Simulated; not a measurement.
By hand: surface energy of the MgB2(0001) slab, the mean of its two faces, with the listed reservoirs for the atoms in excess

Subject: the surface energy of the MgB2(0001) slab, the mean of its two faces, with the listed reservoirs for the atoms in excess. Reaction: 5 MgB2 (P6/mmm) → cell A + 2 B (R-3m).

A: a slab of MgB2 (P6/mmm) cut along (0001), 13 atoms, hexagonal cell of 3.08 Å (8.2 Å²), symmetry P6/mmm within 0.02 Å, 13.9 Å thick under 16 Å of vacuum, in-plane vectors held at the crystal's; planes from bottom to top: Mg | B2 | Mg | B2 | Mg | B2 | Mg | B2 | Mg; all atoms within 0.5 Å of the crystal's sites, in a cell too small to show a reconstruction; spin state with PBE: run without spin.

The program with PAW potentials; structures come from PBE relaxations, nuclei static, no net charge. The program runs with its default PAW set. Other levels take these structures. The lattices are those relaxed with PBE, so at other levels the solids can be strained, which adds to the spread. A dispersion term (D3(BJ), or D4 for r2SCAN) was computed beside these levels and is taken off wherever the name lacks it. The PAW files were made for PBE and serve at the other functionals too. Space groups of crystals are read within 0.01 Å.

Total energies of the cells in eV, at zero smearing width. They compare only within one column; the weights balance every element.

| cell | atoms | weight | r2SCAN | LDA |
|---|---|---|---|---|
| A: MgB2(0001) slab | 13 | +1 | -10885.66832 | -10706.98134 |
| B (R-3m) | 12 | +1/6 | -1878.64446 | -1797.20532 |
| MgB2 (P6/mmm) | 3 | −5 | -2240.06540 | -2201.57941 |

r2SCAN: (-10885.66832) + 1/6 × (-1878.64446) − 5 × (-2240.06540) = 1.5513 eV; dividing by 2 × 8.202 Å² and converting at 16.022 J/m² per eV/Å² gives 1.52 J/m².

LDA: (-10706.98134) + 1/6 × (-1797.20532) − 5 × (-2201.57941) = 1.3815 eV; dividing by 2 × 8.202 Å² and converting at 16.022 J/m² per eV/Å² gives 1.35 J/m².
